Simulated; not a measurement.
Migration barriers: K vacancy in K2GeF6 (P6_3mc), charge state -1

Defect: K vacancy in K2GeF6 (P6_3mc), charge state -1. All values below come from PBE, PAW (plane waves to 420 eV).

72-site cell at the relaxed PBE lattice, the Γ point alone, smearing 0.01 eV, spin-restricted, no finite-size correction. Static, classical nuclei. The charge state is imposed; whether it is stable for some Fermi level was not computed. Forms of the defect that were not tried may lie lower.

Barriers: single points on a 2×2×2 k-point mesh shifted by half a step along c at the bands' geometries.

```json
[
 {"Route": "one K atom jumps into the vacancy from a nearby K site", "Start site over the lowest site run (eV)": "0.09", "Hop (Å)": "3.44", "Forward barrier (eV)": "0.27", "Backward barrier (eV)": "0.36", "Neighbours at the start": "2 F at 2.79, 2 F at 2.87, 2 F at 2.96, 2 F at 3.02, F at 3.04, 2 F at 3.13, F at 3.16; 2 Ge at 3.56 Å", "Neighbours at the saddle": "2 F at 2.55, 2 F at 2.59, 2 F at 3.03 Å", "Saddle order": "not checked, on a symmetry element", "Forward, on the band's own sampling (eV)": "0.26"},
 {"Route": "one K atom jumps into the vacancy from a nearby K site", "Start site over the lowest site run (eV)": "0.09", "Hop (Å)": "3.99", "Forward barrier (eV)": "0.59", "Backward barrier (eV)": "0.68", "Neighbours at the start": "2 F at 2.79, 3 F at 2.88, 2 F at 2.99, 2 F at 3.01, 2 F at 3.03, F at 3.15; 2 Ge at 3.51 Å", "Neighbours at the saddle": "2 F at 2.39, 2 F at 2.60, F at 2.67, F at 2.91 Å", "Saddle order": "not checked", "Forward, on the band's own sampling (eV)": "0.58"}
]
```

Paths come from CI-NEB runs. Of the routes that converged and passed our checks, the lowest saddle point lies 0.36 eV above the lowest of the sites run (one K atom jumps into the vacancy from a nearby K site); other sites, such as split forms, and other routes may lie lower. A band can be held on a symmetry element, so unchecked saddle points there may be too high.

The whole set of runs took roughly 1.7 core-hours.
